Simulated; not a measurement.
**ZnCu2SnS4 under a change: S → Cl**

Start from ZnCu$_{2}$SnS$_{4}$ (space group I-4, No. 82; a = 5.414 Å, c = 10.823 Å).

Now apply this change: Cl takes the place of S on all its sites, then cell and atoms are relaxed.

Level of theory: r2SCAN (plane waves to 500 eV, PAW, spin-orbit coupling left out), earlier PAW set. Settings: 7×7×7 k-points, 0.05 eV Fermi–Dirac smearing, for the changed cell.

```yaml
volume_per_atom: 25.98 Å³ (base 19.83 Å³)
density: 3.62 g/cm³ (base 4.60 g/cm³)
lattice_parameter_a: 6.527 Å (base 5.414 Å)
c/a ratio: 1.495 (base 1.999)
space_group: I-4 (No. 82) (base I-4 (No. 82))
shortest_interatomic_distance: 2.300 Å (base 2.299 Å)
band_gap: 0.61 eV (base 0.47 eV)
gap_character: indirect, M → P (base direct at Γ)
width_of_the_top_valence_band: 0.58 eV (base 0.88 eV)
hole_mass: 1.5 mₑ along k, 2.2 mₑ across (at M) (base 0.12 mₑ along c, 0.81 mₑ across (at Γ))
```

Masses are band curvatures over ±0.01 Å⁻¹ around the edge. Along k means along the line from Γ to the band edge. Whether these cells are dynamically stable was not tested. As relaxed here, ZnCu2SnCl4 is a hypothetical phase, not in the database extracts checked. No Hubbard U is applied. All final runs are without spin polarisation. ZnCu2SnCl4 changed shape or symmetry markedly on relaxing and may have left the parent's structure type.

The program is an electronic-structure code.
